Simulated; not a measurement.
We consider antifluorite Na2O, described by r²SCAN+rVV10 (plane waves, PAW).

Settings: plane-wave cutoff 560 eV, 10×10×10 k mesh, Fermi–Dirac smearing 0.01 eV, scalar-relativistic PAW data made under PBE.

Cell (relaxed at this level):

```
CELL_PARAMETERS angstrom
      0.00000     2.73880     2.73880
      2.73880     0.00000     2.73880
      2.73880     2.73880     0.00000
ATOMIC_POSITIONS crystal
  Na 0.25000 0.25000 0.25000
  Na 0.75000 0.75000 0.75000
  O  0.00000 0.00000 0.00000
```

Task: What does this level give for the bulk modulus B0, band gap, smallest direct gap on the k points sampled and pressure derivative B′ of the bulk modulus?

Result: 
bulk modulus B0: 54.1 GPa
band gap: 2.61 eV
smallest direct gap on the k points sampled: 2.62 eV
pressure derivative B′ of the bulk modulus: 4.5

It cost around 70 core-seconds (rough) of CPU time.

The program is a first-principles code.
